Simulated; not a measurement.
## InSb (model structure, within 0.1 Å of Fm-3m, No. 225, 8 atoms in the cell): properties by level of theory

```
level (code)         volume per atom (Å³/atom)  enthalpy of formation (eV/atom)
-------------------  -------------------------  -------------------------------
PBE                             29.06                            0.017
PBEsol                          27.49                            0.003
PBE-D3(BJ)                      27.76                            0.011
```

The program's density-functional and Hartree–Fock values are scalar-relativistic unless marked +SOC, with PAW data made under PBE.

Static lattice: no zero-point or thermal effects.

A model structure was made by putting elements into a prototype or built by hand; it is no filed structure, need not be a known phase, and can be a saddle point held by its symmetry.

The program is an electronic-structure code.
